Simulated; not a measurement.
Antifluorite Li₂Te was calculated with PBE0 (plane waves, PAW).

Output (set-up and result lines):

```
WARN output.stress: scf.exx.energy_threshold = 1e-6 eV is looser than the 3e-8 eV advised for a stress under a hybrid functional (1e-8 eV for each atom of the …
Crystal: 3 atoms, lattice volume = 66.365 Å³
Basis set: ecut = 460 eV, 1459 PW (Γ), exchange–correlation on 64×64×64 points (8 copies of the dense FFT grid, shifted against one another)
Bands: 15, of which v1, the nominal top of the filled ones, is band 11 counted from 1 (10 counted from 0)
Symmetry: 48 space group operations
Space group: Fm-3m (ITA 225), of the structure as read, at distance tolerance 4.0e-5 Å
k-points: 29 of 512
Functional: x = pbe(κ = 0.804, μ = 0.2195149727645171), c = pbe(β = 0.06672455060314922), warm-up for x = 0.75 pbe(κ = 0.804, μ = 0.2195149727645171) + 0.25 exact, c = pbe(β = 0.06672455060314922)
SCF iter   1: F=—  HF=-7392.461375 eV  |F-HF|=—  |Δ(HF+E_count)|=         —  Δρ=8.75e-4  dr2=1.10e-3
SCF iter   2: F=-7392.461480 eV  HF=-7392.461441 eV  |F-HF|=3.87e-5  |Δ(HF+E_count)|=   6.67e-5  Δρ=2.84e-4  dr2=4.98e-5
Crystal: 3 atoms, lattice volume = 66.365 Å³
Initial density: handed on by an earlier stage of this run
Functional: x = 0.75 pbe(κ = 0.804, μ = 0.2195149727645171) + 0.25 exact, c = pbe(β = 0.06672455060314922)
  ...
Crystal: 3 atoms, lattice volume = 66.365 Å³
SCF iter   5: F=—  HF=-7396.543787 eV  |F-HF|=—  |Δ(HF+E_count)|=   1.98e-9  Δρ=1.09e-7  dr2=3.83e-10
SCF iter   6: F=-7396.543787 eV  HF=-7396.543787 eV  |F-HF|=1.56e-10  |Δ(HF+E_count)|=   1.99e-9  Δρ=3.79e-7  dr2=2.46e-10
SCF 3 converged in 6 iterations: F = -7396.543787 eV  dr2 = 2.46e-10
Free energy (F): -7396.543787 eV
Internal energy: -7396.543787 eV  (E = F + TS)
E sigma→0 (E₀):  -7396.543787 eV
Fermi energy:    5.136262 eV
--- Forces (eV/Å), atoms counted from 1 ---
  atom   1  Li     0.00000000     0.00000000    -0.00000000
  atom   2  Li     0.00000000     0.00000000    -0.00000000
  atom   3  Te    -0.00000000     0.00000000     0.00000000
--- Stress (GPa, compression-positive) ---
        0.731540       0.000000      -0.000000
       -0.000000       0.731540       0.000000
       -0.000000       0.000000       0.731540
  P = ⅓ Tr σ = 0.7315 GPa (7.315 kbar)
```

Q: Write an input file that produces this run.

A: Several could match; the one computed here: 
Input:
```yaml
crystal:
  lattice:
    - [0.0, 3.2134315245, 3.2134315245]
    - [3.2134315245, 0.0, 3.2134315245]
    - [3.2134315245, 3.2134315245, 0.0]
  atoms:
    - { symbol: Li, position: [0.25, 0.25, 0.25] }
    - { symbol: Li, position: [0.75, 0.75, 0.75] }
    - { symbol: Te, position: [0.0, 0.0, 0.0] }
basis:
  ecutwfc: 460
  ecutrho_ratio: 4
  xc_grid: 2
kpoints:
  mp_grid: { grid: [8, 8, 8] }
hamiltonian:
  xc: pbe0
  dispersion: none
  pseudopotentials: { kind: paw }
scf:
  occupations: { method: fermi_dirac, width: 0.01 }
  convergence: { dr2_threshold: 0.0000000003 }
output:
  forces: true
  stress: true
  eigenvalues: true
```

The cell is one volume of an energy–volume scan, off the minimum.

The PAW data were made under PBE.
